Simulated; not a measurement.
Take WSe2 in the 2H-MoS2 type structure (space group P6_3/mmc, No. 194; a = 3.2304 Å, c = 12.4106 Å; layered, stacked along the Cartesian z axis) as the base.

Modification: the layers are restacked (two layers a cell, second turned by 180° and shifted by a/√3 the other way, start P6_3/mmc; a/√3 is a third of the long diagonal of a hexagonal layer's cell, and shifts in brackets are in units of the in-plane vectors) and relaxed.

Levels (PAW, earlier PAW set): PBEsol-D3(BJ) (420 eV, spin-orbit coupling left out); r2SCAN (500 eV, spin-orbit coupling left out); HSE06 (420 eV, spin-orbit coupling left out); PBEsol+SOC (420 eV, with spin-orbit coupling).

At the geometry relaxed with PBEsol-D3(BJ), these levels gave the following band gaps, in shuffled order: (a) 0.94 eV, (b) 1.26 eV, (c) 0.78 eV, (d) 0.71 eV.

Q: Match each gap to its level.

A: (a) r2SCAN; (b) HSE06; (c) PBEsol-D3(BJ); (d) PBEsol+SOC.

Single points use the geometry relaxed with PBEsol-D3(BJ). HSE06 was sampled on its mesh, a few special points and the semilocal edge points, so its gap is an upper bound. The spin-orbit shifts are approximate. Spin-orbit coupling, missing from the scalar runs, can matter with W. Whether these cells are dynamically stable was not tested.
